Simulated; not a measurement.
We consider TeO2 (Pbca, No. 61), described by PBEsol-D3(BJ) (PAW).

Numerical settings: plane-wave cutoff 520 eV, 6×6×4 k mesh (along the axes of the cell as run), Fermi–Dirac smearing 0.01 eV, scalar-relativistic PAW data made under PBE.

Energies at three volumes about the minimum:

```
V (Å³/atom)  E − E_lowest (meV/atom)
-----------  -----------------------
14.130                          0.95
14.419                          0.00
14.707                          0.82
```

Question: Fit a parabola by hand: where is the minimum, and what is the bulk modulus?

Answer: Slopes: (0.00 − 0.95)/(14.419 − 14.130) = -3.287 and (0.82 − 0.00)/(14.707 − 14.419) = 2.847 meV/Å³. Curvature E″ = 2 × (2.847 − (-3.287))/(14.707 − 14.130) = 21.262 meV/Å⁶. From the middle of the first interval, the slope vanishes at V0 = 14.2745 − (-3.287)/21.262 = 14.429 Å³/atom. B = V0 E″ = 14.429 × 21.262 meV/Å³ × 0.1602 GPa per meV/Å³ = 49.2 GPa. The full Birch–Murnaghan fit to all volumes gives V0 = 14.420 Å³/atom and B0 = 48.7 GPa.

Shape and atoms are relaxed at each volume.

Note: the volume lies 6 % below that of the published cell; the bulk modulus comes from volumes at which shape and atoms were relaxed.
